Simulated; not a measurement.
Pressure series in CoGe2

Take CoGe2 (space group Cmce, No. 64; a = 10.757 Å, b = 5.592 Å, c = 5.590 Å; non-magnetic; a cell from a computed database, its experimental status unchecked) as the base.

Cell and atoms are relaxed at each pressure.

Level of theory: plane-wave PAW DFT at the PBEsol level (unnamed code 420 eV), scalar-relativistic without spin-orbit coupling.

Notes on the quantities. enthalpy: H = E + PV relative to the base's energy.

```tsv
case	enthalpy	shortest interatomic distance
base	–	2.436 Å
pressure −2 GPa	-0.18 eV/atom	2.448 Å
pressure −1 GPa	-0.09 eV/atom	2.442 Å
pressure 0.3 GPa	+0.03 eV/atom	2.434 Å
pressure 0.7 GPa	+0.06 eV/atom	2.432 Å
pressure 1.5 GPa	+0.13 eV/atom	2.427 Å
pressure 3 GPa	+0.26 eV/atom	2.419 Å
pressure 5 GPa	+0.43 eV/atom	2.408 Å
pressure 7.5 GPa	+0.64 eV/atom	2.396 Å
pressure 10 GPa	+0.85 eV/atom	2.385 Å
```

Load acts through the strain it causes; cell and atoms are relaxed under it. Stability against distortions was not tested. Competing high-pressure phases were not computed. Starting moments died away, wholly or in part, for the base; another magnetic solution may exist. The final runs are not spin-polarised.
